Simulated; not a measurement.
N on the 1x1 (111) surface of fcc Pt, one in a 2x1 cell, energies for each (13.6 Å²). Energies are against ½ N2(g), without zero-point or thermal terms; each row is named by its start.

Computed with PBE (plane waves to 420 eV, PAW).

Model: 8-atom slab, 6.9 Å thick at the start under the adsorbate (thin: gaps and levels are the slab's own), 6x12x1 mesh, Fermi-Dirac 0.1 eV, dipole correction, 4 atoms held, the rest relaxed; each run with such symmetry as its start has; spin where the adsorbate may keep a moment, no spin-orbit, no U, no dispersion correction.

A negative adsorption energy means that the adsorbate is more stable on the surface than in its reference. Heights count from the host atoms within 0.3 Å of the top one; where the top layer buckles by more than that, only its raised atoms count, so heights at different sites don't compare directly.

| starting site | E_ads (eV) | height (Å) | nearest host atom (Å) | bonded to | Δ work function (eV) | lateral drift (Å) | moment (μB) |
|---|---|---|---|---|---|---|---|
| top Pt | 1.11 | 0.66 | Pt 1.91 | 3 Pt | 0.36 | 1.8 | 0.0 |
| hollow Pt-Pt-Pt over Pt at depth 2.3 Å | 1.11 | 0.65 | Pt 1.91 | 3 Pt | 0.35 | 0.2 | – |
| hollow Pt-Pt-Pt over Pt at depth 4.6 Å | 0.90 | 1.10 | Pt 1.93 | 3 Pt | 0.46 | 0.0 | – |
| bridge Pt-Pt (span 2.8 Å) | 0.90 | 1.10 | Pt 1.93 | 3 Pt | 0.46 | 0.8 | – |
